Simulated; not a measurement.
Take ZnS in the wurtzite structure (space group P6_3mc, No. 186; a = 3.782 Å, c = 6.208 Å) as the base.

Calculations: plane-wave PAW DFT at the PBEsol level (unnamed code 420 eV), no spin-orbit coupling.

One change was made to it. Results:

```
quantity             base     after
---------------  --------  --------
band gap          2.15 eV   0.59 eV
volume per atom  19.23 Å³  24.15 Å³
```

Question: What was done to the base?
A) Zn → Ge
B) Zn → Sc
C) S → Mo
D) Zn → Zr

Answer: A, Zn → Ge. For comparison, the band gap in the other runs: Zn → Sc gives zero; S → Mo gives zero; Zn → Zr gives zero.

No phonon test of stability was made. As relaxed here, GeS, ScS, ZnMo and ZrS are hypothetical phases, not in the database extracts checked. The final runs are not spin-polarised. GeS, ZnMo (to P6_3/mmc) and ZrS changed shape or symmetry markedly on relaxing and may have left the parent's structure type. ScS has a high density of states at the Fermi level and may be magnetic at this level. Gaps under 0.05 eV, about the width of the smearing, are given as zero. A zero or small gap of ZrS can be the functional's error rather than a property of the material.
